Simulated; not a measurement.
Base system: Tl in the hcp (Mg type) structure (space group P6_3/mmc, No. 194; a = 3.4761 Å, c = 5.4715 Å; relaxed with 0.1 eV smearing). Axes: x lies along a and z along c of the hexagonal cell.

Computed with plane-wave PAW DFT at the PBEsol level (unnamed code 420 eV), scalar-relativistic without spin-orbit coupling.

For the base:

```
Item                            Result
-----------------------------  -------
Shortest interatomic distance  3.393 Å
Pressure                       0.0 GPa
```

The change: tensile biaxial strain of 0.50 % in the plane normal to [001], as in epitaxy on a mismatched substrate; the out-of-plane cell vector and the atoms relax.

Task: What happens to the out-of-plane strain?

Result: The out-of-plane strain comes out as -0.49 %.

Task: What does the calculation give for the shortest interatomic distance after the change?

Result: The shortest interatomic distance falls by 0.005 Å, from 3.393 Å to 3.388 Å.

Task: Estimate the effect on the pressure.

Result: The pressure (mean of the normal stresses, compression positive) falls from 0.0 GPa to -0.14 GPa: the stretched plane is under tension, while the stress along the normal is relaxed to about zero.

Stability against distortions was not tested.
